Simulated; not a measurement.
## LiF at 300 K

System: LiF (rock salt), cell Li32F32, begun in the crystal structure [in the run: it stayed crystalline; mean temperature 294 K (target 300 K); density 2.45 g/cm³, volume +7 % from the start crystal's].

Level of theory: PBE (plane waves, PAW).

- number of atoms = 64
- time step = 1.5 fs; target pressure 0 GPa
- sampled time = 4.2 ps (NVE); in preparation the cell's shape was held
- plane-wave cutoff = 420 eV
- k-points = Γ only
- Fermi-Dirac width = 0.026 eV
- spin = not polarised; no spin-orbit coupling

```yaml
mean_temperature: 294 K
mean_pressure: -0.06 ± 0.02 GPa
volume_per_atom: 8.8 Å³
density: 2.45 g/cm³
first peak of g(F-F): 2.91 Å, height 6.9
first peak of g(F-Li): 2.03 Å, height 6.2
first minimum of g(F-Li): near 2.8 Å (within a stretch where g is nil)
first peak of g(Li-Li): 2.90 Å, height 5.7
coordination of F (bonds up to F-Li 2.82 Å): 6.00 (6-fold 100 %)
coordination of Li (bonds up to F-Li 2.82 Å): 6.00 (6-fold 100 %)
F-Li-F angle: mean 106°, spread 33°, most frequent near 88°
Li-F-Li angle: mean 106°, spread 33°, most frequent near 88°
state: no diffusion is seen within 4.2 ps, and the crystal keeps its order
mean vibrational (phonon) frequency: 8.8 THz
list of vibrational (phonon) peaks (above a quarter of the tallest; of peaks within two resolution widths the taller alone): 5.1, 7.4, 8.5, 10.6 THz (resolution 0.5 THz)
Kohn-Sham gap at the supercell's Γ point, along the run: mean 8.01 eV, spread 0.09, from 7.65 to 8.25 eV
```

Preparation at the same level, by Langevin dynamics: warm 0.06 ps, from 600 K to 300 K; settle 0.86 ps at 300 K, volume free; hold 0.16 ps at 300 K. A crystal that survives a few picoseconds in a small periodic cell needn't be the stable phase at this temperature. Nuclei are classical, so zero-point motion is missing. On the run's last frame a denser k-mesh moved the forces by 0.003 eV/Å rms, the static pressure by -0.16 GPa and the free energy by -2 meV/atom, which is about how far such values are converged. Warnings of the run: stress scf threshold loose, symmetry auto disabled.

The run lasts picoseconds, in a cell of about a nanometre.
